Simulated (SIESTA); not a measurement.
# Input and output of a self-consistent single point for CsGeI3 (Cm, 5 atoms in the cell) (SIESTA)

Computed with SIESTA 5.4.2 with LDA PW92, numerical atomic orbitals DZP, PseudoDojo LDA standard norm-conserving potentials (rewritten from UPF to PSML).

The input file:

```
# files in the folder: Cs.psml Ge.psml I.psml (PseudoDojo LDA standard)
SystemName  CsGeI3
SystemLabel CsGeI3

NumberOfAtoms                5
NumberOfSpecies              3
%block ChemicalSpeciesLabel
  1 55 Cs
  2 32 Ge
  3 53 I
%endblock ChemicalSpeciesLabel
LatticeConstant              6.084130 Ang
%block LatticeVectors
     0.717674507   -0.696378611    0.000000000
     0.717674507    0.696378611    0.000000000
    -0.053456780    0.000000000    1.008830022
%endblock LatticeVectors
AtomicCoordinatesFormat      Bohr
%block AtomicCoordinatesAndAtomicSpecies
    14.673246812   -0.000000000    6.898492270  1
     6.067285327   -0.000000000    1.555871236  2
     6.435891746   -0.000000000    6.736270598  3
    10.906589030   -4.092282918    1.081477815  3
    10.906589030    4.092282918    1.081477815  3
%endblock AtomicCoordinatesAndAtomicSpecies

XC.functional                LDA
XC.authors                   PW92
PAO.BasisSize                DZP
PAO.EnergyShift              0.01 Ry
MeshCutoff                   300 Ry
%block kgrid.MonkhorstPack
    4   0   0  0.0
    0   4   0  0.0
    0   0   4  0.0
%endblock kgrid.MonkhorstPack
OccupationFunction           FD
ElectronicTemperature        10 K

MaxSCFIterations             150
SCF.Mixer.Method             Broyden
SCF.Mixer.Weight             0.2
SCF.Mixer.History            8
SCF.DM.Tolerance             1.0E-04
Diag.ParallelOverK           true
WriteForces                  true
Charge.Mulliken              end
```

Log, with long lists cut:

```
reinit: Reading from file input.fdf

reinit: System Name: CsGeI3
reinit: System Label: CsGeI3

coor:   Atomic-coordinates input format  =     Cartesian coordinates
coor:                                            (in Bohr units)

siesta: Atomic coordinates (Bohr) and species
siesta:     14.67325  -0.00000   6.89849  1        1
siesta:      6.06729  -0.00000   1.55587  2        2
siesta:      6.43589  -0.00000   6.73627  3        3
siesta:     10.90659  -4.09228   1.08148  3        4
siesta:     10.90659   4.09228   1.08148  3        5

siesta: System type = bulk

initatomlists: Number of atoms, orbitals, and projectors:      5    66   132

siesta: ******************** Simulation parameters ****************************
redata: Spin configuration                          = none
redata: Time-Reversal Symmetry                      = T
redata: Number of Atomic Species                    =        3
redata: Mesh Cutoff                                 =   300.0000 Ry
redata: Net charge of the system                    =     0.0000 |e|
redata: Min. number of SCF Iter                     =        0
redata: Max. number of SCF Iter                     =      150
redata: SCF convergence failure will abort job
redata: SCF mix quantity                            = Hamiltonian
redata: Mix DM or H after convergence               =   F
redata: Recompute H after scf cycle                 =   F
redata: Mix DM in first SCF step                    =   T
redata: No kicks to SCF
redata: DM Mixing Weight for Kicks                  =     0.5000
redata: Require Harris convergence for SCF          =   F
redata: Harris energy tolerance for SCF             =     0.000100 eV
redata: Require DM convergence for SCF              =   T
redata: DM tolerance for SCF                        =     0.000100
redata: Require EDM convergence for SCF             =   F
redata: EDM tolerance for SCF                       =     0.001000 eV
   [... lines left out ...]
diag: Parallel distribution                         =     1 x     1
diag: Used triangular part                          = Lower
diag: Absolute tolerance                            =  0.100E-15
diag: Orthogonalization factor                      =  0.100E-05
diag: Memory factor                                 =  1.0000

superc: Internal auxiliary supercell:     5 x     5 x     5  =     125
superc: Number of atoms, orbitals, and projectors:    625   8250  16500

                        Single-point calculation

superc: Internal auxiliary supercell:     5 x     5 x     5  =     125
superc: Number of atoms, orbitals, and projectors:    625   8250  16500

outcell: Unit cell vectors (Ang):
        4.366425   -4.236858    0.000000
        4.366425    4.236858    0.000000
       -0.325238    0.000000    6.137853

outcell: Cell vector modules (Ang)   :    6.084130    6.084130    6.146464
outcell: Cell angles (23,13,12) (deg):     92.1764     92.1764     88.2744
outcell: Cell volume (Ang**3)        :    227.0996
new_DM -- step:     1
Initializing Density Matrix...

Attempting to read DM from file... Failed...
DM filled with atomic data:

InitMesh: MESH = 64 x 64 x 64 = 262144
InitMesh: Mesh cutoff (required, used) =   300.000   300.489 Ry

stepf: Fermi-Dirac step function
        iscf     Eharris(eV)        E_KS(eV)     FreeEng(eV)     dDmax    Ef(eV) dHmax(eV)
   scf:    1    -4134.060861    -4128.208821    -4128.208821  0.694132 -3.183498  4.132616
   scf:    2    -4128.721829    -4128.486830    -4128.486830  0.036684 -3.825414  2.498672
   scf:    3    -4128.715295    -4128.634065    -4128.634065  0.053075 -3.993562  0.643922
   scf:    4    -4128.661661    -4128.650602    -4128.650602  0.021750 -4.144111  0.161394
   scf:    5    -4128.651856    -4128.651407    -4128.651407  0.006577 -4.233596  0.042202
   scf:    6    -4128.651612    -4128.651558    -4128.651558  0.001238 -4.226002  0.023101
   scf:    7    -4128.651575    -4128.651567    -4128.651567  0.000465 -4.231390  0.014467
   scf:    8    -4128.651571    -4128.651570    -4128.651570  0.000195 -4.236378  0.002443
   scf:    9    -4128.651570    -4128.651570    -4128.651570  0.000058 -4.237389  0.000907
SCF Convergence by DM+H criterion
max |DM_out - DM_in|         :     0.0000584156
max |H_out - H_in|      (eV) :     0.0009070204
SCF cycle converged after 9 iterations

Using DM_out to compute the final energy and forces

siesta: E_KS(eV) =            -4128.6516

siesta: E_KS - E_eggbox =     -4128.6516

siesta: Atomic forces (eV/Ang):
     1   -0.015170    0.000000    0.007329
     2    0.263446   -0.000000   -0.209437
     3    0.032759   -0.000000    0.289767
     4   -0.139082    0.200760   -0.044107
     5   -0.139082   -0.200760   -0.044107
   Tot    0.002871    0.000000   -0.000554
   Max    0.289767
   Res    0.146464    sqrt( Sum f_i^2 / 3N )
   Max    0.289767    constrained

Stress tensor Voigt[x,y,z,yz,xz,xy] (kbar):       18.27       17.20       18.47        0.00       -0.94        0.00
(Free)E + p*V (eV/cell)    -4131.2000
Target enthalpy (eV/cell)    -4128.6516

siesta: Program's energy decomposition (eV):
siesta: Ebs     =      -668.833312
siesta: Eions   =      5169.371048
siesta: Ena     =       887.770230
siesta: Ekin    =      2228.917685
siesta: Enl     =     -1006.558305
siesta: Eso     =         0.000000
siesta: Edftu   =         0.000000
siesta: DEna    =        24.413505
siesta: DUscf   =         0.678604
siesta: DUext   =         0.000000
siesta: Ex      =      -986.353605
siesta: Ec      =      -108.148638
siesta: Exc     =     -1094.502243
siesta: Eharris =     -4128.651570
siesta: Etot    =     -4128.651570
siesta: FreeEng =     -4128.651570

siesta: Atomic forces (eV/Ang):
siesta:      1   -0.015170    0.000000    0.007329
siesta:      2    0.263446   -0.000000   -0.209437
siesta:      3    0.032759   -0.000000    0.289767
siesta:      4   -0.139082    0.200760   -0.044107
siesta:      5   -0.139082   -0.200760   -0.044107
siesta: ----------------------------------------
siesta:    Tot    0.002871    0.000000   -0.000554

siesta: Stress tensor (static) (eV/Ang**3):
siesta:     0.011402    0.000000   -0.000585
siesta:     0.000000    0.010734   -0.000000
siesta:    -0.000585    0.000000    0.011529

siesta: Cell volume =        227.099612 Ang**3

siesta: Pressure (static):
   [... lines left out ...]
siesta:         -17.97872617        -16.06817006  kBar
   [... lines left out ...]
               5s      6s      6s      5py     5pz     5px     6py     6pz
               6px
   1  9.169   2.003   0.459  -0.074   2.005   2.005   2.005   0.259   0.257
              0.249

Species: Ge
Atom  Qatom  Qorb
               4s      4s      4py     4pz     4px     4py     4pz     4px
               3dxy    3dyz    3dz2    3dxz    3dx2-y2 4dxy    4dyz    4dz2
               4dxz    4dx2-y2
   2 14.373   1.806   0.057   0.539   0.576   0.632   0.089   0.071   0.042
              2.003   2.002   2.003   2.002   2.002   0.175   0.067   0.169

              0.068   0.068

Species: I
Atom  Qatom  Qorb
               5s      5s      5py     5pz     5px     5py     5pz     5px
               5Pdxy   5Pdyz   5Pdz2   5Pdxz   5Pdx2-y2
   3  6.820   1.712   0.100   1.747   1.357   1.739   0.016   0.080   0.018
              0.004   0.009   0.026   0.009   0.002
   4  6.819   1.713   0.099   1.538   1.743   1.566   0.045   0.015   0.049
              0.021   0.005   0.010   0.005   0.009
   5  6.819   1.713   0.099   1.538   1.743   1.566   0.045   0.015   0.049
              0.021   0.005   0.010   0.005   0.009

mulliken: Qtot =       44.000

Mulliken Atomic Populations:
Atom #   charge [q] valence [e]  Species
     1    -0.168665    9.168665  Cs
     2    -0.373241   14.373241  Ge
     3     0.180432    6.819568  I
     4     0.180737    6.819263  I
     5     0.180737    6.819263  I
 Total     0.000000
```

The run converged in 9 iterations. The Mulliken charges (Cs and Ge negative, I positive) have the wrong sign for this iodide, in which Cs and Ge are the cations. They are an artefact of how the analysis shares charge between overlapping, diffuse orbitals, and don't show the real charge transfer.

The starting cell comes from a database of computed structures (which also holds hypothetical and non-ambient phases and stackings), without a prior relaxation at this level. Its lattice was rescaled by up to half a per cent. One atom was moved a little off its site on purpose. Values carry the incompleteness of an atom-centred basis.

Cost on one core of a shared machine: roughly 30 s.
